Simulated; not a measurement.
A 81-atom cell of Li interstitial in orthorhombic CsPbBr3, charge +1, off equilibrium (a step of a relaxation). Computed with PBE, PAW (plane waves to 420 eV). 1×2×1 shifted k-points, no spin polarisation. The relaxation began from host sites, with small random moves. Other starts of this defect can end lower.

```
81
Lattice="17.062 0.000 0.000 0.000 11.893 0.000 0.000 0.000 16.525" Properties=species:S:1:pos:R:3 pbc="T T T"
Cs     0.487     2.998     8.131
Cs     3.735     8.888     3.944
Cs     4.775     2.975     4.250
Cs     8.024     8.925     0.128
Pb    -0.059     0.011     4.085
Pb    -0.015     5.936     4.123
Pb     4.267     0.004    -0.001
Pb     4.274     5.944    -0.001
Br     0.113     8.969     4.792
Br     1.742     6.395     1.681
Br     1.740    11.434     1.673
Br     2.518     0.391     5.818
Br     2.522     5.497     5.810
Br     4.162     2.970     0.590
Br     4.332     8.979     7.618
Br     6.009     6.400     2.469
Br     6.003    11.438     2.466
Br     6.803     0.458     6.605
Br     6.771     5.504     6.598
Br     8.421     2.974     3.546
Cs     0.501     2.983    16.395
Cs     3.760     8.914    12.281
Cs     4.778     2.982    12.544
Cs     8.039     8.922     8.391
Pb    -0.021     0.005    12.414
Pb    -0.002     5.942    12.403
Pb     4.464     0.117     8.311
Pb     4.271     5.913     8.269
Br     0.106     8.928    12.962
Br     1.747     6.415     9.921
Br     1.806    11.376     9.842
Br     2.508     0.449    14.057
Br     2.524     5.500    14.057
Br     4.161     2.987     8.859
Br     4.374     8.915    15.947
Br     6.004     6.409    10.710
Br     6.007    11.442    10.729
Br     6.781     0.451    14.858
Br     6.791     5.498    14.858
Br     8.428     2.974    11.812
Cs     9.048     2.982     8.144
Cs    12.279     8.920     3.997
Cs    13.295     2.980     4.266
Cs    16.555     8.915     0.132
Pb     8.546    -0.002     4.116
Pb     8.532     5.950     4.125
Pb    12.791     0.006    -0.009
Pb    12.792     5.949    -0.008
Br     8.639     8.923     4.720
Br    10.275     6.406     1.668
Br    10.272    11.441     1.662
Br    11.046     0.446     5.796
Br    11.049     5.490     5.798
Br    12.691     2.968     0.589
Br    12.896     8.925     7.673
Br    14.546     6.404     2.470
Br    14.536    11.432     2.455
Br    15.341     0.449     6.598
Br    15.328     5.499     6.599
Br    16.960     2.987     3.547
Cs     9.038     2.973    16.388
Cs    12.298     8.918    12.271
Cs    13.302     2.978    12.528
Cs    16.478     8.881     8.428
Pb     8.546     0.007    12.402
Pb     8.532     5.953    12.400
Pb    12.793    -0.001     8.267
Pb    12.790     5.941     8.262
Br     8.631     8.919    12.973
Br    10.283     6.401     9.934
Br    10.278    11.436     9.934
Br    11.046     0.448    14.061
Br    11.054     5.502    14.063
Br    12.691     2.972     8.837
Br    12.906     8.919    15.950
Br    14.554     6.401    10.720
Br    14.552    11.433    10.717
Br    15.327     0.454    14.845
Br    15.315     5.492    14.848
Br    16.959     2.970    11.812
Li     2.155    10.329     7.346
```

Which atoms (counted from 1) feel the largest forces, and how much energy is released by the end of this relaxation?


```tsv
atom	Fx	Fy	Fz	size (eV/Å)
Cs64	-0.39	-0.21	0.18	0.48
Pb27	0.35	0.23	0.20	0.47
Br31	-0.01	-0.17	-0.39	0.42
Br15	-0.27	0.11	-0.06	0.30
Br9	0.15	0.03	0.19	0.25
Br12	-0.02	-0.18	0.15	0.24
```
Relaxation lowers the energy by 0.48 eV.
